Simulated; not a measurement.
Subject: the strain energy of BeS, cell A over cell B. The value is E(A) − E(B), in meV per atom.

A: BeS (wurtzite, P6₃mc), 4 atoms in the cell, strained: lattice held at the given values; this is a structure built by hand that this text hasn't matched to a measured one, k-point mesh 10×10×6 on the run's own vectors.
```
BeS
1.0
    3.52674     0.00000     0.00000
   -1.76337     3.05424     0.00000
    0.00000     0.00000     5.44275
Be S
2 2
Cartesian
  1.76337   1.01808   0.01848
  0.00000   2.03616   2.73986
  1.76337   1.01808   3.38433
  0.00000   2.03616   0.66295
```

B: BeS (wurtzite, P6₃mc), 4 atoms in the cell, strained: lattice held at the given values; this is a structure built by hand that this text hasn't matched to a measured one, k-point mesh 10×10×5 on the run's own vectors.
```
BeS
1.0
    3.39109     0.00000     0.00000
   -1.69555     2.93677     0.00000
    0.00000     0.00000     5.55383
Be S
2 2
Direct
  0.66667   0.33333   0.99996
  0.33333   0.66667   0.49996
  0.66667   0.33333   0.62524
  0.33333   0.66667   0.12524
```

All numbers come from an electronic-structure code, plane waves with PAW, its PAW set soft_1, cutoff 420 eV, 500 eV for r2SCAN. The structures are at rest with PBE, within the held lattices; other levels are single points on them. HSE06 runs on coarser k-point meshes, mended by the PBE difference between the two meshes. Neutral cells; Fermi-Dirac smearing of at most 0.05 eV in the solids, energies taken to zero width. The lattices are those relaxed with PBE or held as stated, so at other levels the solids can be strained, which adds to the spread. A dispersion term (D3(BJ), or D4 for r2SCAN) was computed beside these levels and is taken off wherever the name lacks it. Space groups of crystals are read within 0.01 Å. Static lattices, no vibrational contributions.

What is the computed value (PBE)?

12 meV/atom for A less B, so BeS (wurtzite, P6₃mc) (B) lies lower.

List the value at the remaining levels and say how far they part.


```csv
Functional,value (meV/atom),less PBE
r2SCAN,15,3
HSE06,20,8
```

The levels shown span 8 meV/atom, from PBE (12) to HSE06 (20).
